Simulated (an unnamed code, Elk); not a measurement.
An Elk input for a self-consistent single point of Zr₂CuSb₃ (P1, 6 atoms in the cell) (DFT, PBEsol, all-electron FP-LAPW, Elk's shipped species files, default APW+lo basis):

```
tasks
  0

xctype
  22

stype
  0

swidth
  0.00999582

maxscl
  100

avec
    7.5174854813    0.0000000000    0.0000000000
    0.0000000000    7.5174854813    0.0000000000
    0.0000000000    0.0000000000   16.5611629137

sppath
  './'

atoms
  3
  'Zr.in'
  2
  -0.0046730000  0.4798650000  0.7387580000    0.0 0.0 0.0
  0.5080670000  0.0128120000  0.2591850000    0.0 0.0 0.0
  'Cu.in'
  1
  0.0016380000  -0.0111840000  -0.0030430000    0.0 0.0 0.0
  'Sb.in'
  3
  0.4979100000  0.5094900000  -0.0051830000    0.0 0.0 0.0
  -0.0108810000  0.5065290000  0.3852000000    0.0 0.0 0.0
  0.5079400000  0.0024880000  0.6250840000    0.0 0.0 0.0

ngridk
  5 5 3
```

**Question.** Write the same calculation as an input for the unnamed code.

**Answer.** One input that does it (others would too):

Unnamed-code input:
```yaml
# Zr2CuSb3
crystal:
  lattice:
    - [3.97808200, 0.00000000, 0.00000000]
    - [0.00000000, 3.97808200, 0.00000000]
    - [0.00000000, 0.00000000, 8.76379000]
  atoms:
    - { symbol: Zr, position: [-0.00467300, 0.47986500, 0.73875800] }
    - { symbol: Zr, position: [0.50806700, 0.01281200, 0.25918500] }
    - { symbol: Cu, position: [0.00163800, -0.01118400, -0.00304300] }
    - { symbol: Sb, position: [0.49791000, 0.50949000, -0.00518300] }
    - { symbol: Sb, position: [-0.01088100, 0.50652900, 0.38520000] }
    - { symbol: Sb, position: [0.50794000, 0.00248800, 0.62508400] }
kpoints:
  mp_grid:
    grid: [5, 5, 3]
hamiltonian:
  xc: pbesol
  pseudopotentials:
    paw: { folder: ./paw }
    kind: paw
scf:
  occupations:
    method: gaussian
    width: 0.272 eV
output:
  forces: true
  eigenvalues: true
  stress: true
```

Basis settings and potentials, where a program has them, do not carry over. This input uses DFT, PBEsol, plane waves, PAW files made with PBE.

The starting cell comes from a database of computed structures (which also holds hypothetical and non-ambient phases and stackings), without a prior relaxation at this level. Its lattice was rescaled by a random factor within 2.5 % of one. For this run, on top of that: atoms moved at random.
